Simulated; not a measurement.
Start of a relaxation of Pb(Se,Te) alloy cell Pb2SeTe (rock salt start), prepared with a machine-learned potential:

```xyz
16
Lattice="0.0000 6.3901 6.3901 6.3919 -0.0001 6.3903 6.3919 6.3903 -0.0001" Properties=species:S:1:pos:R:3 pbc="T T T"
Pb     0.1040     0.0000     0.0000
Pb     3.1959     3.0892    -0.1060
Pb     3.1959    -0.0995     3.0957
Pb     6.4959     3.1951     3.1951
Pb    -0.1040     3.1951     3.1951
Pb     3.1959     6.4896     3.2944
Pb     3.1959     3.3009     6.4961
Pb     6.2879     6.3901     6.3901
Te     3.1959     3.1951     3.1951
Se     6.3919     6.3902     3.1950
Te     6.3919     3.1950     6.3902
Te     9.5878     6.3901     6.3901
Se     3.1959     6.3901     6.3901
Te     6.3919     9.5853     6.3901
Se     6.3919     6.3901     9.5853
Se     9.5878     9.5852     9.5852
```

The numbers are results of PBE (plane waves to 420 eV, PAW), not measurements. No spin–orbit coupling. Its k-point mesh 4×4×4, Fermi–Dirac width 0.01 eV.

Held fixed: nothing of the cell; free forces relaxed under 0.03 eV/Å.

Question: What does it relax into, and how much energy is released?

Answer: The energy falls by 0.046 eV, and the end has space group Imma, which the start had and the run cannot lower.

```xyz
16
Lattice="0.0000 6.3981 6.3981 6.4003 -0.0027 6.4008 6.4003 6.4008 -0.0027" Properties=species:S:1:pos:R:3 pbc="T T T"
Pb     0.0692     0.0000     0.0000
Pb     3.2001     3.1278    -0.0739
Pb     3.2001    -0.0651     3.1367
Pb     6.4695     3.1990     3.1990
Pb    -0.0692     3.1990     3.1990
Pb     3.2001     6.4631     3.2614
Pb     3.2001     3.2702     6.4720
Pb     6.3310     6.3981     6.3981
Te     3.2001     3.1990     3.1990
Se     6.4003     6.3994     3.1977
Te     6.4003     3.1977     6.3994
Te     9.6004     6.3981     6.3981
Se     3.2001     6.3981     6.3981
Te     6.4003     9.5984     6.3967
Se     6.4003     6.3967     9.5984
Se     9.6004     9.5971     9.5971
```
